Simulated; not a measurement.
Where the default PAW files enter, the runs use the earlier of the program's two default sets.

By PBEsol, the system below comes out a metal.

Consider the following.

```
Co
1.0
    2.47056     0.00000     0.00000
   -1.23528     2.13957     0.00000
    0.00000     0.00000     7.84558
Co
4
Direct
  0.00000   0.00000   0.00000
  0.00000   0.00000   0.50000
  0.33333   0.66667   0.25000
  0.66667   0.33333   0.75000
```

Space group of this cell: P6_3/mmc. The cell is strained (lengths along the current scaled by 0.97, ions clamped); by PBEsol its mean pressure is 0.7 GPa.

Signs of the converged moments (0: under 0.4 μB), in the order of the atoms: + + + +.

The current flows along the normal of the first two printed cell vectors, the (001) (indices of the unstrained crystal) plane of the conventional cell. No spin-orbit coupling; the value is a mean over 0.1 eV about the Fermi level. The run is spin-polarised; the ferromagnetic order is imposed and was not compared with others.

### Question
State the ballistic conductance per area according to PBEsol.

### Answer
1.1 × 10¹⁵ S/m² for both spins, 0.40 from spin up and 0.67 from spin down (polarisation -25 %).
